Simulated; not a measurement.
Results of LDA (plane waves, PAW) for SrSnO3 (Pm-3m, No. 221, 5 atoms in the cell; start mp-546973; a measured phase of this formula has another space group).

Input file:

Input:
```yaml
crystal:
  lattice:
    - [4.0172575926, 0.0, 0.0]
    - [0.0, 4.0172575926, 0.0]
    - [0.0, 0.0, 4.0172575926]
  atoms:
    - { symbol: Sr, position: [0.5, 0.5, 0.5] }
    - { symbol: Sn, position: [0.0, 0.0, 0.0] }
    - { symbol: O, position: [0.5, 0.0, 0.0] }
    - { symbol: O, position: [0.0, 0.5, 0.0] }
    - { symbol: O, position: [0.0, 0.0, 0.5] }
basis:
  ecutwfc: 520
  ecutrho_ratio: 4
  xc_grid: 2
kpoints:
  mp_grid: { grid: [8, 8, 8] }
  band_path:
    path:
      - [0.0, 0.0, 0.0]
      - [0.0, 0.071429, 0.0]
      - [0.0, 0.142857, 0.0]
      - [0.0, 0.214286, 0.0]
      - [0.0, 0.285714, 0.0]
      - [0.0, 0.357143, 0.0]
      - [0.0, 0.428571, 0.0]
      - [0.0, 0.5, 0.0]
      - [0.071429, 0.5, 0.0]
      - [0.142857, 0.5, 0.0]
      - [0.214286, 0.5, 0.0]
      - [0.285714, 0.5, 0.0]
      - [0.357143, 0.5, 0.0]
      - [0.428571, 0.5, 0.0]
      - [0.5, 0.5, 0.0]
      - [0.454545, 0.454545, 0.0]
      - [0.409091, 0.409091, 0.0]
      - [0.363636, 0.363636, 0.0]
      - [0.318182, 0.318182, 0.0]
      - [0.272727, 0.272727, 0.0]
      - [0.227273, 0.227273, 0.0]
      - [0.181818, 0.181818, 0.0]
      - [0.136364, 0.136364, 0.0]
      - [0.090909, 0.090909, 0.0]
      - [0.045455, 0.045455, 0.0]
      - [0.035714, 0.035714, 0.035714]
      - [0.071429, 0.071429, 0.071429]
      - [0.107143, 0.107143, 0.107143]
      - [0.142857, 0.142857, 0.142857]
      - [0.178571, 0.178571, 0.178571]
      - [0.214286, 0.214286, 0.214286]
      - [0.25, 0.25, 0.25]
      - [0.285714, 0.285714, 0.285714]
      - [0.321429, 0.321429, 0.321429]
      - [0.357143, 0.357143, 0.357143]
      - [0.392857, 0.392857, 0.392857]
      - [0.428571, 0.428571, 0.428571]
      - [0.464286, 0.464286, 0.464286]
      - [0.5, 0.5, 0.5]
      - [0.454545, 0.5, 0.454545]
      - [0.409091, 0.5, 0.409091]
      - [0.363636, 0.5, 0.363636]
      - [0.318182, 0.5, 0.318182]
      - [0.272727, 0.5, 0.272727]
      - [0.227273, 0.5, 0.227273]
      - [0.181818, 0.5, 0.181818]
      - [0.136364, 0.5, 0.136364]
      - [0.090909, 0.5, 0.090909]
      - [0.045455, 0.5, 0.045455]
      - [0.5, 0.5, 0.428571]
      - [0.5, 0.5, 0.357143]
      - [0.5, 0.5, 0.285714]
      - [0.5, 0.5, 0.214286]
      - [0.5, 0.5, 0.142857]
      - [0.5, 0.5, 0.071429]
    npoints: 1
hamiltonian:
  xc: lda
  dispersion: none
  pseudopotentials: { paw: { folder: ./paw }, kind: paw }
scf:
  occupations: { method: fermi_dirac, width: 0.01 }
  convergence: { dr2_threshold: 0.0000000005 }
output:
  forces: true
  stress: true
  eigenvalues: true
  write_bands: true
```

Output (set-up and result lines):

```
Crystal: 5 atoms, lattice volume = 64.832 Å³
Basis set: ecut = 520 eV, 1743 PW (Γ), exchange–correlation on 60×60×60 points (8 copies of the dense FFT grid, shifted against one another)
Bands: 26, of which v1, the nominal top of the filled ones, is band 21 counted from 1 (20 counted from 0)
Symmetry: 48 space group operations
Space group: Pm-3m (ITA 221), of the structure as read, at distance tolerance 4.0e-5 Å
k-points: 35 of 512
Initial density: superposition of atomic densities (chi_scale 0.1, normalization cell, long waves kept (reshape's long-wave potential 0.00 eV rms))
Functional: x = slater, c = lda
SCF iter   1: F=—  HF=-10994.382362 eV  |F-HF|=—  |Δ(HF+E_count)|=         —  Δρ=5.31e-2  dr2=1.93e0
SCF iter   2: F=—  HF=-10993.919431 eV  |F-HF|=—  |Δ(HF+E_count)|=   4.63e-1  Δρ=2.84e-2  dr2=6.35e-1
  ...
SCF iter   8: F=—  HF=-10993.689846 eV  |F-HF|=—  |Δ(HF+E_count)|=   1.71e-6  Δρ=3.89e-6  dr2=7.44e-9
SCF iter   9: F=-10993.689846 eV  HF=-10993.689846 eV  |F-HF|=2.55e-11  |Δ(HF+E_count)|=  3.75e-10  Δρ=4.16e-7  dr2=1.32e-10
SCF 1 converged in 9 iterations: F = -10993.689846 eV  dr2 = 1.32e-10
SCF converged after 9 iterations
Free energy (F): -10993.689846 eV
Internal energy: -10993.689846 eV  (E = F + TS)
E sigma→0 (E₀):  -10993.689846 eV
Fermi energy:    10.521560 eV
--- Forces (eV/Å), atoms counted from 1 ---
  atom   1  Sr    -0.00000000    -0.00000000     0.00000000
  atom   2  Sn    -0.00000000    -0.00000000     0.00000000
  atom   3  O     -0.00000000    -0.00000000    -0.00000000
  atom   4  O      0.00000000     0.00000000     0.00000000
  atom   5  O      0.00000000     0.00000000     0.00000000
--- Stress (GPa, compression-positive) ---
       -0.002516      -0.000000       0.000000
        0.000000      -0.002516       0.000000
        0.000000      -0.000000      -0.002516
  P = ⅓ Tr σ = -0.0025 GPa (-0.025 kbar)
```

The PAW data were made under PBE.

The result took around 5 core-seconds (rough).

A start named mp-… is a Materials Project structure, which need not be a measured phase.

The program is an electronic-structure code.
